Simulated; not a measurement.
**Response to strain in SnO2**

The reference is SnO₂ in the rutile structure (space group P4_2/mnm, No. 136; a = 4.769 Å, c = 3.212 Å).

Strains are applied to the cell and any free atomic positions relax.

Computed with PBEsol/PAW, without spin-orbit coupling.

For the base:

Band gap: 0.92 eV

The aim is a band gap between 0.69 eV and 0.76 eV. Which of these changes reaches it?
A. isotropic strain +1.20 %
B. isotropic strain +2.40 %
C. isotropic strain +0.60 %
D. isotropic strain +1.80 %

C, isotropic strain +0.60 %. It gives 0.73 eV; isotropic strain +1.20 % gives 0.55 eV; isotropic strain +2.40 % gives 0.20 eV; isotropic strain +1.80 % gives 0.37 eV. Changes not listed may reach it too

Whether these cells are dynamically stable was not tested. A zero or small gap of SnO2 under isotropic strain +2.40 % can be the functional's error rather than a property of the material.
